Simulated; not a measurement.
Li2O2: pressure series

Start from Li₂O₂ (space group P6_3/mmc, No. 194; a = 3.1231 Å, c = 7.5647 Å; with O–O pairs, as in a peroxide).

Cell and atoms are relaxed at each pressure.

Levels (PAW): PBEsol (420 eV, scalar-relativistic without spin-orbit coupling); r2SCAN (500 eV, no spin-orbit coupling); HSE06 (420 eV, no spin-orbit coupling).

Band gaps by level, all at the geometries relaxed with PBEsol:

| case | PBEsol | r2SCAN | HSE06 |
|---|---|---|---|
| base | 2.20 eV | 2.90 eV | 4.51 eV |
| pressure −2 GPa | 2.16 eV | 2.86 eV | 4.45 eV |
| pressure −1 GPa | 2.18 eV | 2.88 eV | 4.48 eV |
| pressure 0.7 GPa | 2.21 eV | 2.92 eV | 4.53 eV |
| pressure 1.5 GPa | 2.23 eV | 2.93 eV | 4.55 eV |
| pressure 3 GPa | 2.25 eV | 2.96 eV | 4.58 eV |
| pressure 5 GPa | 2.28 eV | 2.99 eV | 4.63 eV |
| pressure 10 GPa | 2.34 eV | 3.06 eV | 4.72 eV |

Single points use the geometry relaxed with PBEsol. HSE06 gaps are upper bounds (no full band path). Load acts through the strain it causes; cell and atoms are relaxed under it. Whether these cells are dynamically stable was not tested. Competing high-pressure phases were not computed.
